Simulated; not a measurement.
Consider CdO in the rock salt structure (space group Fm-3m, No. 225; a = 4.768 Å).

Computed with PBE, no spin-orbit coupling.

One change was made to it. Results:

```
quantity                             base       after
-----------------------------  ----------  ----------
density                        7.87 g/cm³  7.96 g/cm³
band gap                             zero        zero
shortest interatomic distance     2.384 Å     2.375 Å
```

Q: Name the change that was made.
(A) pressure 10 GPa
(B) pressure −2 GPa
(C) pressure 0.7 GPa
(D) pressure 1.5 GPa
(E) pressure 5 GPa

A: D, pressure 1.5 GPa. For comparison, the density in the other runs: pressure 5 GPa gives 8.16 g/cm³; pressure 0.7 GPa gives 7.91 g/cm³; pressure 10 GPa gives 8.42 g/cm³; pressure −2 GPa gives 7.74 g/cm³.

The k-mesh is 12×12×12, Gamma-centred. Load acts through the strain it causes; cell and atoms are relaxed under it. No symmetry-breaking start was tried, so stability is untested. Competing phases were not computed. The final runs are not spin-polarised. A zero or small gap at this level can be the functional's error rather than a property of the material.
